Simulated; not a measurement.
## Hypothetical rock salt YSi: pressure 22.5 GPa

The parent structure is YSi in the rock salt structure (space group Fm-3m, No. 225; a = 5.743 Å; a hypothetical phase, not in the database extracts checked).

One thing is altered: a hydrostatic pressure of 22.5 GPa.

All numbers come from plane-wave PAW DFT at the PBEsol level (unnamed code 420 eV), scalar-relativistic without spin-orbit coupling, earlier PAW set. Settings: 14×14×14 k-points, 0.05 eV Fermi–Dirac smearing.

The volume per atom shrinks by 4.54 Å³ (23.68 Å³ → 19.14 Å³) and the density increases by 0.97 g/cm³, from 4.10 g/cm³ to 5.07 g/cm³. The lattice parameter a shrinks by 0.393 Å to 5.350 Å and the shortest interatomic distance drops by 0.197 Å to 2.675 Å. The band gap stays zero.

Final structure:

```
CELL_PARAMETERS angstrom
      0.00000     2.67503     2.67503
      2.67503     0.00000     2.67503
      2.67503     2.67503     0.00000
ATOMIC_POSITIONS crystal
  Si 0.00000 0.00000 0.00000
  Y  0.50000 0.50000 0.50000
```

Cost of the whole job for the changed cell (relaxation, final SCF and bands): around 11 core-seconds (rough).

Load acts through the strain it causes; cell and atoms are relaxed under it. Stability against distortions was not tested. No other phases were tried under pressure. The final runs are not spin-polarised. An odd electron count without spin: YSi. Magnetic states were not tried.
